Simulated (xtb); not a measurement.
xtb 6.7.1, GFN2-xTB: Zr(NMe2)3(MeCp) (C[N](C)[Zr+]([N](C)C)[N](C)C.C[c-]1cccc1), 41 atoms. The geometry is a generated start, not checked to be a minimum at this level.

```
Quantity                                                                                                        Value
------------------------  -------------------------------------------------------------------------------------------
method                                                                                                       GFN2-xTB
--acc                                                                                                     1 (default)
--etemp (K)                                                                                             300 (default)
detailed input (--input)  none: ANC optimiser, Lindh (1995) Hessian, microcycle=20, maxdispl=1.0, hlow=0.01 (default)
basis functions                                                                                                    95
valence electrons                                                                                                  92
```

Charge 0 and multiplicity 1 are set for this test and not shown to be the ground state.

The structure is relaxed from this start with --opt LEVEL for the levels crude, sloppy, loose, lax, normal, tight, vtight, extreme, once each. Up to the end of the extreme run atoms move by at most 0.65 Å along an axis.

Problem. Which level is enough to come within 5 meV of the tightest end point?

Solution. normal: 36 cycles against 68, ending 2.2 meV above.

| level | cycles | energy above the extreme run (meV) | gradient norm (eV/Å) |
|---|---|---|---|
| crude | 1 | 35 | 0.19 |
| sloppy | 1 | 35 | 0.19 |
| loose | 1 | 35 | 0.19 |
| lax | 4 | 33 | 0.090 |
| normal | 36 | 2.2 | 0.024 |
| tight | 58 | 0.027 | 0.0035 |
| vtight | 65 | under 0.01 | 0.0025 |
| extreme | 68 | — | 0.0022 |
